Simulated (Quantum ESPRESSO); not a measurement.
Quantum ESPRESSO 7.5, DFT, PBE, plane waves, PseudoDojo 0.5 standard norm-conserving PBE (local tails restored to the Coulomb form): unreconstructed Si(100) slab of 4 layers, 2x2, atoms displaced (Si16), unrelaxed, 16 atoms. Basis and mesh were picked for this test and aren't claimed converged.

cell: 7.68, 7.68, 20.07 Å; 90, 90, 90°
distance to the nearest atom: 2.14 to 2.48 Å
task: scf
k mesh: 2×2×1
ecutwfc: 36 Ry
ecutrho: 144 Ry
occupations: smearing
smearing: mv
degauss: 0.02 Ry
conv_thr: 1.6e-08 Ry
tprnfor: true
tstress: false
k-point pools (-nk): 4
diagonalization: david (default)
k-points computed: 4
bands: 38
electrons: 64
G-vectors of the density: 233273
FFT grid: 60×60×150

One run each.

All on 8 ranks. Base settings, kept where nothing else is said: mixing_mode = plain (default), mixing_beta = 0.7 (default), mixing_ndim = 8 (default). The settings tried:
- mixing_beta = 1
- mixing_mode = local-TF
- mixing_mode = local-TF, mixing_beta = 0.2
- mixing_mode = TF, mixing_beta = 0.2
- mixing_mode = local-TF, mixing_beta = 0.4
- mixing_ndim = 16
- mixing_mode = TF
- mixing_ndim = 4
- mixing_mode = TF, mixing_beta = 1
- mixing_beta = 0.1
- mixing_mode = TF, mixing_beta = 0.1
- mixing_ndim = 2
- mixing_beta = 0.4
- mixing_mode = local-TF, mixing_beta = 0.1
- mixing_mode = TF, mixing_beta = 0.4
- mixing_beta = 0.2
- the base settings

Problem. Which settings need the fewest SCF iterations, which the most, and do any fail to converge?

Solution. Fewest SCF iterations, with those close behind: mixing_mode = local-TF (15); mixing_mode = local-TF, mixing_beta = 0.4 (16); mixing_beta = 0.2 (18); mixing_ndim = 16 (18). Most among those that reach the base run's result: mixing_mode = TF, mixing_beta = 0.1 (54). No count from: mixing_ndim = 2 (unfinished when stopped at the time that we allowed, after 92 SCF iterations). All the others converged.

| setting | SCF iterations | end |
|---|---|---|
| mixing_mode = local-TF | 15 | converged |
| mixing_mode = local-TF, mixing_beta = 0.4 | 16 | converged |
| mixing_beta = 0.2 | 18 | converged |
| mixing_ndim = 16 | 18 | converged |
| mixing_beta = 0.4 | 19 | converged |
| the base settings | 21 | converged |
| mixing_mode = local-TF, mixing_beta = 0.2 | 21 | converged |
| mixing_beta = 1 | 22 | converged |
| mixing_beta = 0.1 | 23 | converged |
| mixing_mode = TF, mixing_beta = 1 | 26 | converged |
| mixing_mode = TF | 28 | converged |
| mixing_ndim = 4 | 28 | converged |
| mixing_mode = local-TF, mixing_beta = 0.1 | 29 | converged |
| mixing_mode = TF, mixing_beta = 0.4 | 30 | converged |
| mixing_mode = TF, mixing_beta = 0.2 | 40 | converged |
| mixing_mode = TF, mixing_beta = 0.1 | 54 | converged |
